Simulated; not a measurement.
Electronic density of states of amorphous Ge12Sb12Te28C4, density 5.94 g/cm³, on a 2×2×2 Γ-centred mesh with a Gaussian width of 0.1 eV; energies count from the Fermi level. Cell and mesh are small, so fine structure isn't converged. The numbers are results of PBE-D3(BJ), scalar-relativistic without spin-orbit coupling, PAW (unnamed code default set, large-core Te) (plane waves to 420 eV), not measurements. Sampling: a 2×2×2 Γ-centred mesh; Fermi-Dirac width 0.05 eV; no spin polarisation. By band count, a spacing of 0.07 eV stays open between filled and empty levels on this mesh. The Gaussian broadening hides it in the curve, and the Fermi-Dirac smearing partly fills the levels next to it. The finite density of states at the Fermi level therefore doesn't show the material to be a metal.

Preparation: random packing, a CHGNet melt and quench, and a DFT relaxation. It is a model cell: composition and starting density were chosen by hand, and all elements were melted together. The geometry includes D3(BJ) dispersion. Its density started from a set value of 5.61 and ended at 5.94 g/cm³. Cooling (nominally 340 K/ps over its main leg) ran many orders faster than in experiment, which tends to leave more defects and strain. One small periodic cell is one sample of the glass; other quenches scatter about these values. The volume was free in the relaxation, at fixed shape. Stress components on the final sampling reach 0.5 GPa. On a 2×2×2 Γ-centred mesh force components of up to 0.14 eV/Å stay, since the relaxation ran on one k-point at (1/4, 1/4, 1/4).

(E - EF (eV), states/(eV atom)): (-12.00, 0.35); (-11.90, 0.43); (-11.80, 0.46); (-11.70, 0.46); (-11.60, 0.42); (-11.50, 0.39); (-11.40, 0.45); (-11.30, 0.52); (-11.20, 0.56); (-11.10, 0.51); (-11.00, 0.46); (-10.90, 0.48); (-10.80, 0.46); (-10.70, 0.52); (-10.60, 0.47); (-10.50, 0.28); (-10.40, 0.15); (-10.30, 0.08); (-10.20, 0.16); (-10.10, 0.12); (-10.00, 0.02); (-9.90, 0.00); (-9.80, 0.02); (-9.70, 0.09); (-9.60, 0.17); (-9.50, 0.31); (-9.40, 0.40); (-9.30, 0.37); (-9.20, 0.36); (-9.10, 0.34); (-9.00, 0.32); (-8.90, 0.35); (-8.80, 0.34); (-8.70, 0.31); (-8.60, 0.23); (-8.50, 0.15); (-8.40, 0.20); (-8.30, 0.30); (-8.20, 0.31); (-8.10, 0.28); (-8.00, 0.25); (-7.90, 0.28); (-7.80, 0.26); (-7.70, 0.27); (-7.60, 0.33); (-7.50, 0.29); (-7.40, 0.24); (-7.30, 0.19); (-7.20, 0.23); (-7.10, 0.20); (-7.00, 0.11); (-6.90, 0.18); (-6.80, 0.16); (-6.70, 0.13); (-6.60, 0.12); (-6.50, 0.07); (-6.40, 0.02); (-6.30, 0.03); (-6.20, 0.15); (-6.10, 0.15); (-6.00, 0.03); (-5.90, 0.00); (-5.80, 0.00); (-5.70, 0.00); (-5.60, 0.00); (-5.50, 0.01); (-5.40, 0.10); (-5.30, 0.29); (-5.20, 0.33); (-5.10, 0.33); (-5.00, 0.35); (-4.90, 0.43); (-4.80, 0.51); (-4.70, 0.54); (-4.60, 0.50); (-4.50, 0.59); (-4.40, 0.63); (-4.30, 0.54); (-4.20, 0.57); (-4.10, 0.64); (-4.00, 0.64); (-3.90, 0.71); (-3.80, 0.78); (-3.70, 0.70); (-3.60, 0.61); (-3.50, 0.56); (-3.40, 0.57); (-3.30, 0.67); (-3.20, 0.70); (-3.10, 0.72); (-3.00, 0.72); (-2.90, 0.66); (-2.80, 0.66); (-2.70, 0.72); (-2.60, 0.75); (-2.50, 0.73); (-2.40, 0.70); (-2.30, 0.71); (-2.20, 0.74); (-2.10, 0.70); (-2.00, 0.70); (-1.90, 0.78); (-1.80, 0.77); (-1.70, 0.70); (-1.60, 0.73); (-1.50, 0.72); (-1.40, 0.75); (-1.30, 0.65); (-1.20, 0.62); (-1.10, 0.67); (-1.00, 0.67); (-0.90, 0.61); (-0.80, 0.59); (-0.70, 0.59); (-0.60, 0.56); (-0.50, 0.49); (-0.40, 0.47); (-0.30, 0.41); (-0.20, 0.31); (-0.10, 0.21); (0.00, 0.10); (0.10, 0.08); (0.20, 0.15); (0.30, 0.23); (0.40, 0.36); (0.50, 0.43); (0.60, 0.45); (0.70, 0.51); (0.80, 0.51); (0.90, 0.54); (1.00, 0.53); (1.10, 0.50); (1.20, 0.48); (1.30, 0.56); (1.40, 0.65); (1.50, 0.64); (1.60, 0.66); (1.70, 0.71); (1.80, 0.74); (1.90, 0.72); (2.00, 0.68); (2.10, 0.68); (2.20, 0.66); (2.30, 0.67); (2.40, 0.72); (2.50, 0.72)
